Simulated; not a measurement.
The reference is SnO (space group P4/nmm, No. 129; a = 3.8371 Å, c = 4.7588 Å; layered, stacked along the Cartesian z axis). Axes: x, y, z lie along a, b, c of the conventional cell.

Computed with Kohn–Sham DFT with the PBE-D3(BJ) functional, run with PAW and 420 eV plane waves, scalar-relativistic without spin-orbit coupling.

Strains are applied to the cell and any free atomic positions relax.

One change was made to it. Results:

The energy goes up by 0.7 meV/atom; the pressure (mean of the normal stresses, compression positive) goes from zero to 0.8 GPa; the largest internal atomic displacement is 0.011 Å.

### Question
Which of these changes matches the shifts?
(A) uniaxial strain ε_xx = −1.20 %
(B) uniaxial strain ε_xx = −3.00 %
(C) uniaxial strain ε_xx = −2.40 %

### Answer
A, uniaxial strain ε_xx = −1.20 %. For comparison, the energy relative to the base in the other runs: uniaxial strain ε_xx = −2.40 % gives +3.0 meV/atom; uniaxial strain ε_xx = −3.00 % gives +4.7 meV/atom.

Stability against distortions was not tested. All final runs are without spin polarisation.
